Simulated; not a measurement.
Start from InAs in the zinc blende structure (space group F-43m, No. 216).

```xyz
2
Lattice="0.0000 3.0548 3.0548 3.0548 0.0000 3.0548 3.0548 3.0548 0.0000" Properties=species:S:1:pos:R:3 pbc="T T T"
In     0.0000     0.0000     0.0000
As     1.5274     1.5274     1.5274
```

Cartesian axes are those of the cell as printed.

Calculations: r2SCAN, spin-orbit coupling left out.

Strains are applied to the cell and any free atomic positions relax.

One change was made to it. Results:

```tsv
quantity	base	after
energy relative to the base (free energy F)	0 meV/atom	+6.4 meV/atom
band gap	0.08 eV	zero
pressure (mean of the normal stresses, compression positive)	0.0 GPa	-1.6 GPa
```

Question: Which change produced these results?
A. uniaxial strain ε_zz = +2.00 %
B. uniaxial strain ε_zz = +2.50 %
C. uniaxial strain ε_zz = +3.00 %

Answer: C, uniaxial strain ε_zz = +3.00 %. For comparison, the energy relative to the base in the other runs: uniaxial strain ε_zz = +2.50 % gives +4.5 meV/atom; uniaxial strain ε_zz = +2.00 % gives +2.9 meV/atom.

A case with no gap was solved on a k-mesh chosen for an insulator, which is coarse for it. No phonon test of stability was made. All final runs are without spin polarisation. The zero or small gap of InAs can change with the level of theory.
